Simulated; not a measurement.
**A self-consistent single point of I (Cm, 4 atoms in the cell) with the unnamed code**

Level of theory: PBE (plane waves, PAW; the unnamed code).

Input as run:

Unnamed-code input:
```yaml
# I
crystal:
  lattice:
    - [2.402185, -3.645905, 0.000000]
    - [2.402185, 3.645905, 0.000000]
    - [0.000000, 0.000000, 9.819370]
  atoms:
    - { symbol: I, position_ang: [4.064497, 0.000000, 8.720504] }
    - { symbol: I, position_ang: [3.142058, -0.000000, 3.760819] }
    - { symbol: I, position_ang: [1.662312, 0.000000, 6.058551] }
    - { symbol: I, position_ang: [0.739873, 0.000000, 1.148866] }
basis:
  ecutwfc: 420.0
kpoints:
  mp_grid: { grid: [6, 6, 3] }
hamiltonian:
  xc: pbe
  pseudopotentials: { kind: paw }
scf:
  occupations: { method: fermi_dirac, width: 0.02 }
output:
  forces: true
  eigenvalues: true
  stress: true
```

The program printed (abridged):

```
WARN dft: RAYON_NUM_THREADS=1 ignored (pool sized by the plan → 1); use --threads N
Pseudopotentials: kind: paw
Pseudopotential: I, paw, valence charge 17
Crystal: 4 atoms, lattice volume = 171.999 Å³
Basis set: ecut = 420 eV, 3341 PW (Γ), exchange–correlation on 60×60×144 points (8 copies of the dense FFT grid, shifted against one another)
Bands: 41, of which v1, the nominal top of the filled ones, is band 34 counted from 1 (33 counted from 0)
Symmetry: 2 space group operations
Space group: Cm (ITA 8), of the structure as read, at distance tolerance 5.6e-5 Å
k-points: 34 of 108 (time reversal used)
Initial density: superposition of atomic densities (neutral atoms: chi_scale 0, normalization atom), corrected by the library's trained network
Initial wavefunctions: pseudopotential atomic-orbital guess
Eigensolver: davidson
Functional: x = pbe(κ = 0.804, μ = 0.2195149727645171), c = pbe(β = 0.06672455060314922)
SCF iter   1: F=—  HF=-30051.463829 eV  |F-HF|=—  |Δ(HF+E_count)|=         —  Δρ=1.24e-3  dr2=2.14e-3  ethr=1.77e-3  ⟨swp⟩=9.8  Hψ=6866  notcnv=0  defer=3
all-band conjugate gradients solve this SCF's bands
preconditioner: auto → Resta (q_TF=auto, 2.337 Å⁻¹)
SCF iter   2: F=—  HF=-30051.464789 eV  |F-HF|=—  |Δ(HF+E_count)|=   9.60e-4  Δρ=6.52e-4  dr2=6.54e-4  ethr=3.14e-6  ⟨swp⟩=3.0  Hψ=3158  notcnv=0  defer=65
SCF iter   3: F=—  HF=-30051.464994 eV  |F-HF|=—  |Δ(HF+E_count)|=   2.05e-4  Δρ=3.33e-4  dr2=1.48e-4  ethr=9.62e-7  ⟨swp⟩=2.9  Hψ=2503  notcnv=0  defer=65
SCF iter   4: F=—  HF=-30051.465143 eV  |F-HF|=—  |Δ(HF+E_count)|=   1.49e-4  Δρ=5.81e-5  dr2=5.33e-6  ethr=2.18e-7  ⟨swp⟩=2.0  Hψ=1805  notcnv=0  defer=65
SCF iter   5: F=—  HF=-30051.465135 eV  |F-HF|=—  |Δ(HF+E_count)|=   8.07e-6  Δρ=2.65e-5  dr2=2.19e-6  ethr=7.84e-9  ⟨swp⟩=3.0  Hψ=2417  notcnv=0  defer=65
SCF iter   6: F=—  HF=-30051.465135 eV  |F-HF|=—  |Δ(HF+E_count)|=   3.67e-7  Δρ=1.16e-5  dr2=5.82e-7  ethr=3.22e-9  ⟨swp⟩=2.0  Hψ=1669  notcnv=0  defer=65
SCF iter   7: F=-30051.465135 eV  HF=-30051.465135 eV  |F-HF|=8.63e-9  |Δ(HF+E_count)|=   1.13e-8  Δρ=3.06e-6  dr2=2.57e-8  ethr=1.47e-10  ⟨swp⟩=11.6  Hψ=7305  notcnv=0
SCF 1 converged in 7 iterations: F = -30051.465135 eV  dr2 = 2.57e-8
SCF converged after 7 iterations
Free energy (F): -30051.465135 eV
Harris-Foulkes:  -30051.465135 eV  (|F-HF|=8.63e-9)
Internal energy: -30051.465135 eV  (E = F + TS)
E sigma→0 (E₀):  -30051.465135 eV
Fermi energy:    5.327825 eV
--- Per-component energies (eV) ---
  E_band       = -1597.833370
  E_kinetic    = 753.488310
  E_local      = -8229.205056  (includes V_loc(G=0)·N_el)
  E_nonlocal   = -367.214314
  E_hartree    = 4206.713138
  E_xc         = -510.834939
  E_vxc        = -512.170632  (∫ρ·V_xc dr)
  E_paw        = -19259.292413  (= ΣΔE_a)
  E_vpaw       = -1656.150323  (= ΣTr[D̂ρ^β])
  E_aug_tail   = -0.000023  (compensation charges beyond the density's cutoff)
  E_ewald      = -6645.119839
  E_smearing   = -0.000000  (= −TS)
  E_closure    = -0.000000  (closes the sum)
  Σ components = -30051.465135   (vs F -30051.465135, Δ=0.00e0)
--- Forces (eV/Å), atoms counted from 1 ---
  atom   1  I     -0.31542695     0.00000000    -0.71719435
  atom   2  I      0.13573869     0.00000000    -0.35627063
  atom   3  I     -0.13478022     0.00000000     0.38077190
  atom   4  I      0.31445337     0.00000000     0.69269535
  max |Σ_I F_I| component: 1.51e-5 eV/Å
--- Stress (GPa, compression-positive) ---
        0.744915       0.000000       0.452812
        0.000000       1.210039       0.000000
        0.452812       0.000000       1.355497
  P = ⅓ Tr σ = 1.1035 GPa (11.035 kbar)
  The stress holds the Pulay correction. Without it, at fixed plane waves, as pw.x and ABINIT print it: P = 1.0873 GPa
--- Band table (eV; the first three rows and the last of 34) ---
  k-point 0: bands = ["-40.1819", "-40.1108", "-40.0679", "-40.0646", "-40.0186", "-40.0116", "-40.0067", "-40.0010", "-39.9622", "-39.9570", "-39.9447", "-39.9029", "-39.7202", "-39.7175", "-39.6859", "-39.6833", "-39.6581", "-39.6556", "-39.6231", [...]
  k-point 1: bands = ["-40.1819", "-40.1108", "-40.0679", "-40.0646", "-40.0187", "-40.0116", "-40.0067", "-40.0010", "-39.9622", "-39.9570", "-39.9447", "-39.9029", "-39.7202", "-39.7175", "-39.6859", "-39.6833", "-39.6581", "-39.6556", "-39.6231", [...]
  k-point 2: bands = ["-40.1819", "-40.1107", "-40.0679", "-40.0646", "-40.0186", "-40.0116", "-40.0067", "-40.0010", "-39.9622", "-39.9571", "-39.9447", "-39.9029", "-39.7202", "-39.7175", "-39.6858", "-39.6833", "-39.6581", "-39.6556", "-39.6231", [...]
  k-point 33: bands = ["-40.1819", "-40.1108", "-40.0678", "-40.0646", "-40.0186", "-40.0115", "-40.0067", "-40.0010", "-39.9621", "-39.9570", "-39.9447", "-39.9028", "-39.7200", "-39.7175", "-39.6856", "-39.6833", "-39.6578", "-39.6555", [...]
```

The run converged in 7 iterations.

The starting cell has typed, rounded lattice constants, without a prior relaxation at this level. Its lattice was rescaled by up to half a per cent. One atom was moved a little off its site on purpose. Spin-orbit coupling is off. The unnamed code's pressure includes its estimate of the finite-basis (Pulay) stress. Another mesh or the band path of this cell gives a smaller gap, so this value is not converged in the mesh.
